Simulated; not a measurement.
**CoAl (Pm-3m): the defect Al_Co**

These are PBE, PAW (plane waves to 420 eV) values and carry that method's errors. Cell and caveats: 54-site cell; 4×4×4 shifted k-points; start: the Co site; no Hubbard U; energies good to tenths of an eV; the relaxation kept the symmetry of the starting site.

Neighbours after relaxation, in Å: of the Al atom: Al 2.56, Al 2.56, Al 2.56, Al 2.56, Al 2.56, Al 2.56, Al 2.56, Al 2.56 (the shell may go on).

Formation energies E_f are those of the neutral cell. Chemical conditions: Al-rich (Δμ(Al) = -0.26 eV, Δμ(Co) = -0.92 eV, bounded by Al5Co2 (P6_3/mmc); only phases computed here count, gases as isolated molecules at 0 K); Co-rich (Δμ(Al) = -1.18 eV, Δμ(Co) = 0.00 eV; only phases computed here count, gases as isolated molecules at 0 K). Reference phases: Al: fcc Al, Co: hcp Co, ferromagnetic.

```csv
charge,moment (μB),point group,largest move off a lattice site (Å),"E_f, Al-rich (eV)","E_f, Co-rich (eV)"
0,not spin-polarised,Oh,0.10,1.23,3.06
```

Point groups are those of the whole cell at tolerances of 0.03 and 0.1 Å ("near" where only the looser one holds); none is given for unsettled states.

All states together cost around 7 core-minutes (rough).
